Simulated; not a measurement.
Run on Hf2Ga (I4/mcm, 6 atoms in the cell): relaxation of cell and atoms.

Method: LDA (PW92), default PAW files made with PBE (plane waves).

The change in words: atoms on their sites; basis.ecutwfc: 420 eV → 355 eV; relax: default → cell and atoms. Reference geometry:
```yaml
crystal:
  lattice:
    - [-3.34916, 3.34916, 2.62829]
    - [3.34916, -3.34916, 2.62829]
    - [3.34916, 3.34916, -2.62829]
  atoms:
    - { symbol: Hf, position: [0.65882, 0.15882, 0.81764] }
    - { symbol: Hf, position: [0.34646, 0.84646, 0.19292] }
    - { symbol: Hf, position: [0.15354, 0.34646, 0.50000] }
    - { symbol: Hf, position: [0.84646, 0.65354, 0.50000] }
    - { symbol: Ga, position: [0.25000, 0.25000, 0.00000] }
    - { symbol: Ga, position: [0.75000, 0.75000, 0.00000] }
```

Reference input (self-consistent single point, DFT, LDA (PW92), plane waves, default PAW files made with PBE): basis.ecutwfc = 420 eV; kpoints.mp_grid.grid = 4 4 4; hamiltonian.xc = lda; hamiltonian.pseudopotentials = {kind: paw} (the program's default PAW files); scf.occupations.method = fermi_dirac; scf.occupations.width = 0.1 eV. This run's input differs from it in these lines:

Input:
```diff
@@ -7,3 +7,3 @@
   atoms:
-    - { symbol: Hf, position: [0.658818, 0.158818, 0.817636] }
+    - { symbol: Hf, position: [0.653540, 0.153540, 0.807080] }
     - { symbol: Hf, position: [0.346460, 0.846460, 0.192920] }
@@ -14,3 +14,3 @@
 basis:
-  ecutwfc: 420.0 eV
+  ecutwfc: 355.0 eV
 kpoints:
@@ -22,2 +22,4 @@
   occupations: { method: fermi_dirac, width: 0.1 eV }
+relax:
+  cell: {}
 output:
```

Output, abridged:

```
   [... SCF lines of the steps left out ...]
relax step   1: F+E_penalty+E_count = -69323.94816827 eV  Δ(F+E_penalty+E_count) = +0.000e0 eV  max|allowed force component| = 1.361e-2 eV/Å  Δτ_max = 0.0000 Å  P = -7.026 GPa  Ω = 117.925 Å³  (7 SCF iters, dr2 threshold 1.00e-7 eV, accepted)
relax step   2: F+E_penalty+E_count = -69323.79286884 eV  Δ(F+E_penalty+E_count) = +1.553e-1 eV  max|allowed force component| = 1.348e-1 eV/Å  Δτ_max = 0.0162 Å  P = +13.044 GPa  Ω = 102.452 Å³  energy of the carried Pulay correction = +4.461e-2 eV  [...]
   [... lines left out ...]
relax step   7: F+E_penalty+E_count = -69324.10392587 eV  Δ(F+E_penalty+E_count) = -7.462e-4 eV  max|allowed force component| = 4.309e-4 eV/Å  Δτ_max = 0.0000 Å  P = +0.000 GPa  Ω = 111.195 Å³  energy of the carried Pulay correction = +5.869e-4 eV  [...]
relax step   8: F+E_penalty+E_count = -69324.10312291 eV  Δ(F+E_penalty+E_count) = +8.030e-4 eV  max|allowed force component| = 3.910e-4 eV/Å  Δτ_max = 0.0000 Å  P = -0.006 GPa  Ω = 111.195 Å³  stress off target by 8.95e-3 GPa  SCF on the basis [...]
basis re-selected at this cell: Δ(F+E_penalty+E_count) = +8.030e-4 eV, ΔP = -0.006 GPa vs the last step
the relaxation is at rest under the 16 symmetry operations that the run kept from its start: a minimum is not shown …
Free energy (F): -69324.103123 eV
Internal energy: -69323.932930 eV  (E = F + TS)
E sigma→0 (E₀):  -69324.018027 eV
Entropy (-TS):   -0.170192 eV (-28.365 meV/atom)
Fermi energy:    18.602095 eV
--- Forces (eV/Å), atoms counted from 1 ---
  atom   1  Hf    -0.00039096    -0.00039096     0.00000000
   [... lines left out ...]
  cell:  # Å, volume = 111.1946 Å³
   [... lines left out ...]
    - { symbol: Hf, position: [0.34645849928881056, 0.8464584992888106, 0.1929169985776211] }
    - { symbol: Hf, position: [0.15354150071118947, 0.34645849928881056, 0.5] }
    - { symbol: Hf, position: [0.8464584992888106, 0.6535415007111894, 0.5] }
    - { symbol: Ga, position: [0.25, 0.25, 5.0581859689128685e-22] }
    - { symbol: Ga, position: [0.7500000000000001, 0.7500000000000001, 5.058185968912823e-22] }
```

The run converged. 

Summary of the result:
| Property | Value |
|---|---|
| Free energy E − TS (on the zero of these files) | -69324.1031 eV |
| Fermi level (on the code's own zero) | 18.60 eV |
| Pressure | -0.01 GPa |
| Final cell | a = 5.310 Å, b = 5.310 Å, c = 5.310 Å, α = 103.68°, β = 103.68°, γ = 121.81° |
| Final volume per atom | 18.53 Å³ |
| Relaxation steps | 8 |

The starting cell comes from a database of computed structures (which also holds hypothetical and non-ambient phases and stackings), without a prior relaxation at this level. Its lattice was rescaled by up to half a per cent. The relaxation keeps the symmetry of its start, so its end need not be a minimum. The program's pressure includes its estimate of the finite-basis (Pulay) stress. The cutoff lies below the one recommended for these files.

Cost on one core of a shared machine: roughly 60 s.
